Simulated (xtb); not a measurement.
xtb 6.7.1, GFN2-xTB: B(H)3(HNMe2) anion (B.CNC), charge -1, multiplicity 2, 14 atoms. The geometry is a generated start, not checked to be a minimum at this level.

```
Quantity                  Result
-----------------  -------------
run flags                 --grad
method                  GFN2-xTB
--acc                1 (default)
--etemp (K)        300 (default)
basis functions               26
valence electrons             27
```

```xyz
14

B      1.2602     0.2839     0.8123
H      1.8531    -0.7214     1.0656
H      1.7670     0.9124    -0.0650
H      1.0401     0.9376     1.7855
C     -0.1110    -1.1409    -0.8398
N     -0.2151    -0.1905     0.2582
C     -1.0403     0.9531    -0.1069
H     -1.0961    -1.4688    -1.1859
H      0.4177    -0.6649    -1.6636
H      0.4664    -2.0049    -0.5188
H     -0.6290    -0.6558     1.0619
H     -2.0425     0.6462    -0.4211
H     -0.5549     1.4845    -0.9236
H     -1.1157     1.6294     0.7411
```

Charge -1 and multiplicity 2 are set for this test and not shown to be the ground state. GFN-xTB has no spin term: --uhf 1 sets the occupations alone.

One run each on 1 thread. Values of broydamp tried: 0.02, 0.05, 0.1, 0.2, 0.4 (default), 0.6, 0.8, 1.

Which value of broydamp needs the fewest SCC iterations, and what happens away from it?

Fewest SCC iterations, within one of each other: 0.4 (default) with 11, 0.6 with 12, 0.8 with 12, 1 with 12. The count rises to 20 at 0.02. All converge to one solution.

| broydamp | SCC iterations | end |
|---|---|---|
| 0.02 | 20 | same solution |
| 0.05 | 18 | same solution |
| 0.1 | 16 | same solution |
| 0.2 | 14 | same solution |
| 0.4 (default) | 11 | same solution |
| 0.6 | 12 | same solution |
| 0.8 | 12 | same solution |
| 1 | 12 | same solution |
